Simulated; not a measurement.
Take ZnS in the zinc blende structure (space group F-43m, No. 216) as the base.

```yaml
crystal:
  lattice:
    - [0.00000, 2.67832, 2.67832]
    - [2.67832, 0.00000, 2.67832]
    - [2.67832, 2.67832, 0.00000]
  atoms:
    - { symbol: Zn, position: [0.00000, 0.00000, 0.00000] }
    - { symbol: S, position: [0.25000, 0.25000, 0.25000] }
```

Cartesian axes are those of the cell as printed.

Level of theory: PBEsol, PAW, cutoff 420 eV, without spin-orbit coupling.

Strains are applied to the cell and any free atomic positions relax.

One change was made to it. Results:

The band gap falls by 0.17 eV to 1.92 eV; the electron mass changes from 0.17 mₑ (at Γ) to 0.16 mₑ (at Γ); the valence-band top at Γ (three highest levels, from the VBM) becomes 0.00, 0.00, -0.11 eV (base: 0.00, 0.00, 0.00 eV); the energy rises by 5.7 meV/atom.

Question: Name the change that was made.
A. uniaxial strain ε_zz = −2.00 %
B. uniaxial strain ε_zz = +1.00 %
C. uniaxial strain ε_zz = +3.00 %
D. uniaxial strain ε_zz = −0.50 %

Answer: C, uniaxial strain ε_zz = +3.00 %. For comparison, the band gap in the other runs: uniaxial strain ε_zz = −2.00 % gives 2.12 eV; uniaxial strain ε_zz = +1.00 % gives 2.03 eV; uniaxial strain ε_zz = −0.50 % gives 2.09 eV.

Masses are band curvatures over ±0.01 Å⁻¹ around the edge. No phonon test of stability was made.
